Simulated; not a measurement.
# Stackings of MgI2 on Bi2Se3

Shifts are of the upper layer in fractions of its own cell; each row is held in its registry by symmetry or ends near it. The vacuum step is the top level less the bottom one. Sheets (MgI2 octahedral (1T); the planes next to the gap being Se below and I above; layers strained to one cell).

Level used: PBE+D3(BJ) (plane waves to 420 eV, PAW), for geometries, energies and gaps alike; the dispersion term acts on the gap only through the geometry. Spin–orbit coupling is left out; with elements this heavy it can move edges by tenths of an eV. A dipole correction is on.

| registry and contact | space group | spacing (Å) | energy over the lowest (meV/Å²) | vacuum step (eV) | PBE gap (eV) |
|---|---|---|---|---|---|
| antiparallel, no shift; facing atoms over hollows or bridges | P3m1 | 3.18 | 0.3 | -0.15 | 0.95 |
| parallel, no shift; facing I atop Se | P3m1 | 3.84 | 5.9 | -0.12 | 0.92 |
| parallel, shifted by (1/3,2/3); facing atoms over hollows or bridges | P3m1 | 3.11 | 0.0 | -0.18 | 0.94 |
| parallel, shifted by (2/3,1/3); facing atoms over hollows or bridges | P3m1 | 3.17 | 0.2 | -0.16 | 0.94 |
